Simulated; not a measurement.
TiC, element substitutions

Take TiC in the rock salt structure (space group Fm-3m, No. 225; a = 4.3327 Å) as the base.

Each row replaces one element on all its sites; cell and atoms are relaxed.

Levels (PAW, earlier PAW set): PBE (420 eV, scalar-relativistic without spin-orbit coupling); PBEsol (420 eV, no spin-orbit coupling).

The base cell above is that of PBE; each level relaxes its own structures.

```json
[
 {"case": "Ti → Ca", "lattice parameter a, PBE": "5.227 Å", "lattice parameter a, PBEsol": "5.152 Å"},
 {"case": "Ti → Cd", "lattice parameter a, PBE": "4.834 Å", "lattice parameter a, PBEsol": "4.752 Å"},
 {"case": "Ti → Be", "lattice parameter a, PBE": "3.865 Å", "lattice parameter a, PBEsol": "3.841 Å"},
 {"case": "C → B", "lattice parameter a, PBE": "4.531 Å", "lattice parameter a, PBEsol": "4.489 Å"}
]
```

PBE lies above PBEsol in every row, by 0.024 Å to 0.083 Å. They put the cases in the same order.

Stability against distortions was not tested. As relaxed here, CaC, CdC, BeC and TiB are hypothetical phases, not in the database extracts checked. The final runs are not spin-polarised. An odd electron count without spin: TiB.
